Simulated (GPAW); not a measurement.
Several settings converged on NaBr (I4mm, 2 atoms in the cell)

```
CELL_PARAMETERS angstrom
      0.00000     2.97008     2.97008
      2.97008     0.00000     2.97008
      2.97008     2.97008     0.00000
ATOMIC_POSITIONS crystal
  Na 0.00842 0.00842 0.99158
  Br 0.50000 0.50000 0.50000
```

Base method: PBE, GPAW PAW datasets PBE (gpaw-data 1.0.1) (plane waves; GPAW).

Base settings: mode = pw; ecut = 800 eV; xc = PBE; kpts = 3 3 3; mesh shift (steps) = 0 0 0; occupations.name = fermi-dirac; occupations.width = 0.02 eV; nbands = -6; convergence.forces = 0.001 eV/Å; convergence.bands = -4.

The count of work is k-points × plane waves × bands × iterations; it is no time. 

**The cutoff for other potential files**

In this ladder: setups = {Na: 1}.

The mesh stays at the base's, so the ladder's end is converged at best in this setting alone.

Only quantities that move along the ladder and can be compared are tabulated; the gap is left out on so coarse a mesh.

```tsv
ecut	free energy less the last step's (meV/atom)	count of work / last
360 eV	1.83	0.11
440 eV	1.52	0.15
560 eV	0.54	0.21
680 eV	0.21	0.28
800 eV	0.11	0.36
960 eV	0.03	0.46
1200 eV	0.00	0.65
1600 eV	0.00	1.0
```

Coarsest ecut that holds the free energy within 0.5 meV/atom of the last step, with all finer ones: 680 eV, at 0.28 of the last step's count of work; the step before is off by 0.54 meV/atom.

**The relaxed cell against the cutoff**

On NaBr (Fm-3m, 2 atoms in the cell): atoms on their sites.

In this ladder: convergence.density = 1e-05 e/electron; optimizer = BFGS; fmax = 0.05 eV/Å.

The mesh stays at the base's, so the ladder's end is converged at best in this setting alone.

Only quantities that move along the ladder and can be compared are tabulated; the gap is left out on so coarse a mesh.

| ecut | relaxed volume (Å³/atom) | relaxation steps |
|---|---|---|
| 400 eV | 27.713 | 2 |
| 480 eV | 27.670 | 2 |
| 560 eV | 27.658 | 2 |
| 680 eV | 27.701 | 2 |
| 800 eV | 27.710 | 2 |
| 960 eV | 27.710 | 2 |
| 1200 eV | 27.720 | 2 |
| 1600 eV | 27.712 | 2 |

Coarsest ecut that holds the relaxed volume within 0.028 Å³/atom of the last step, with all finer ones: 680 eV; the step before is off by 0.054 Å³/atom. The relaxations stop at a loose threshold (0.05 eV/Å) after two steps, and in so soft a crystal that alone can shift the volume by as much as these differences. The ladder therefore shows that the volume depends little on the cutoff, but doesn't settle which cutoff is needed.

On the base run: the starting cell has typed, rounded lattice constants, without a prior relaxation at this level. Its lattice was rescaled by up to half a per cent. One atom was moved a little off its site on purpose.
